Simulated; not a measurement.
**A computed series for SrTe: response to strain**

Consider SrTe in the rock salt structure (space group Fm-3m, No. 225; a = 6.607 Å).

Strains are applied to the cell and any free atomic positions relax.

Calculations: PBEsol, without spin-orbit coupling.

Candidates:
(a) isotropic strain +2.50 %
(b) isotropic strain +2.00 %
(c) isotropic strain +0.50 %

Notes on the quantities. energy relative to the base: free energy F.

Question: Order them by energy relative to the base, lowest first.

Answer: (c) isotropic strain +0.50 % (+0.9 meV/atom), (b) isotropic strain +2.00 % (+14 meV/atom), (a) isotropic strain +2.50 % (+21 meV/atom)

Stability against distortions was not tested.
